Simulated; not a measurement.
Structure of liquid or glassy (it is in mid-quench) Ti$_{20}$O$_{39}$F$_{2}$ (periodic cell): The frame is taken from the quench, at a set temperature of 1885 K (mean kinetic temperature of the ramp that ends there 1877 K), run with the CHGNet potential and a short-range wall. O and F atoms were pushed apart under 1.9 Å during the dynamics, to hinder bonds among them. The volume is set by the preparation, not predicted. It is a model cell: composition and starting density were chosen by hand, and all elements were melted together. The stretch lasted under a few ps.

```xyz
61
Lattice="9.0883 0.0000 0.0000 0.0000 9.0883 0.0000 0.0000 0.0000 9.0883" Properties=species:S:1:pos:R:3 pbc="T T T"
Ti     0.3804     4.6378     3.8207
Ti     4.8733     6.5330     1.4988
Ti     8.3819     5.9951     6.5948
Ti     1.0598     0.6700     4.0128
Ti     7.8204     5.1467     1.0092
Ti     4.7148     7.4772     7.7011
Ti     3.8208     0.4326     2.0091
Ti     5.8466     5.6980     4.5764
Ti     7.0538     8.5800     8.9691
Ti     2.9622     0.0725     6.6844
Ti     6.1490     1.4532     6.5134
Ti     1.4554     2.7806     6.1058
Ti     6.1383     2.8453     0.2251
Ti     7.1208     2.3126     2.9190
Ti     0.4861     1.8207     0.4410
Ti     1.5778     6.8071     2.5050
Ti     4.1941     2.1630     4.4339
Ti     1.6049     6.1538     7.9776
Ti     4.3444     4.3955     7.1984
Ti     3.1560     3.6731     1.3866
O      4.8316     8.5325     0.3388
O      6.0904     1.6499     4.5672
O      1.2673     0.8360     5.8495
O      7.6925     4.0722     3.1242
O      1.3168     2.8508     4.0279
O      5.7028     6.8495     3.1429
O      2.8683     7.4812     7.0160
O      3.2722     2.8774     5.9046
O      3.4604     2.5905     2.7737
O      3.1099     0.8948     4.1771
O      6.1977     1.2480     8.6016
O      2.2926     1.0120     1.4355
O      6.7618     6.5744     0.7150
O      4.7387     6.5645     5.8872
O      4.9155     4.2104     4.7620
O      1.3924     3.4746     1.3685
O      0.4803     4.5480     5.7642
O      1.8788     6.5885     0.6041
O      1.1624     8.4188     3.0331
O      3.3759     7.6573     2.2562
O      8.9278     5.5273     8.3059
O      4.2245     5.8070     8.4576
O      3.8456     5.2672     2.2607
O      2.4624     0.7230     8.0708
O      6.9151     8.1092     7.2952
O      0.6134     7.1227     6.4499
O      0.7842     2.4004     7.8077
O      1.9176     5.8229     3.8244
O      8.2944     0.8858     3.1669
O      5.4081     2.8582     7.0878
O      7.8153     6.3160     4.9567
O      2.4368     4.5637     7.2962
O      8.1565     3.0886     0.4827
O      4.7378     0.3070     6.5779
O      3.9630     3.0435     8.9203
O      5.6346     1.8907     1.7480
O      8.6237     0.2453     0.2697
O      8.8112     6.0905     2.3076
O      5.9737     4.6206     0.8820
F      8.0195     1.9654     5.8724
F      6.5387     5.0674     7.3871
```

The numbers are results of PBE, scalar-relativistic without spin-orbit coupling (plane waves to 420 eV, PAW), not measurements. Sampling: the zone centre alone; Fermi-Dirac width 0.1 eV; no spin polarisation.

**Question.** What static pressure (without the ions' kinetic part) does the frame have on this sampling and cutoff?

**Answer.** 2.27 GPa

**Question.** Which atoms bear the largest forces, and how large is the r.m.s. force component?

**Answer.** Ti10 (6.65 eV/Å along [-0.66, 0.58, -0.47]), Ti4 (5.35 eV/Å along [-0.25, 0.94, 0.23]), O30 (5.10 eV/Å along [-0.24, -0.97, -0.05]), Ti17 (4.98 eV/Å along [0.32, 0.95, -0.02]), O33 (4.89 eV/Å along [0.11, 0.96, -0.24]), Ti16 (4.45 eV/Å along [0.14, 0.07, -0.99]), Ti15 (4.25 eV/Å along [0.67, 0.41, -0.62]), O31 (4.15 eV/Å along [0.52, -0.70, -0.50]). The r.m.s. component is 1.59 eV/Å.
